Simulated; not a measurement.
## What tensor shear ε_xy = +2.00 % does to SrTe

Consider SrTe in the rock salt structure (space group Fm-3m, No. 225; a = 6.7190 Å). Axes: x, y, z lie along the cube axes.

One thing is altered: a pure shear with ε_xy = ε_yx = 0.0200, atoms relaxed at fixed cell.

All numbers come from PBE, no SOC. Settings: 9×9×9 k-points, 0.05 eV Fermi–Dirac smearing.

```tsv
quantity	base	changed	shift
volume per atom	37.92 Å³	37.90 Å³	-0.02 Å³
shortest interatomic distance	3.360 Å	3.360 Å	0.000 Å
energy relative to the base (free energy F)	0 meV/atom	+2.8 meV/atom	+2.8 meV/atom
pressure (mean of the normal stresses, compression positive)	-0.01 GPa	-0.01 GPa	0.00 GPa
band gap	1.78 eV	1.68 eV	-0.108 eV
gap character	–	indirect, Γ → X	–
smallest direct gap	2.50 eV	2.36 eV	-0.14 eV
electron mass	1.3 mₑ along k, 0.26 mₑ across (at X)	1.3 mₑ along k, 0.26 mₑ across (at X)	–
valence-band top at Γ (three highest levels, from the VBM)	0.00, 0.00, 0.00 eV	0.00, -0.10, -0.19 eV	–
stress (xx, yy, zz, yz, xz, xy; compression positive)	–	(0.00, 0.00, -0.03, 0.00, 0.00, -0.59) GPa	–
```

Final structure:

```yaml
crystal:
  lattice:
    - [0.06719, 3.35951, 3.35951]
    - [3.35951, 0.06719, 3.35951]
    - [3.42670, 3.42670, 0.00000]
  atoms:
    - { symbol: Sr, position: [0.00000, 0.00000, 0.00000] }
    - { symbol: Te, position: [0.50000, 0.50000, 0.50000] }
```

With Te present, leaving out spin-orbit coupling can change the band edges. The cells carry an imposed strain or load. Masses are band curvatures over ±0.01 Å⁻¹ around the edge. Along k means along the line from Γ to the band edge. No phonon test of stability was made. k-point labels follow each cell's own Brillouin zone.
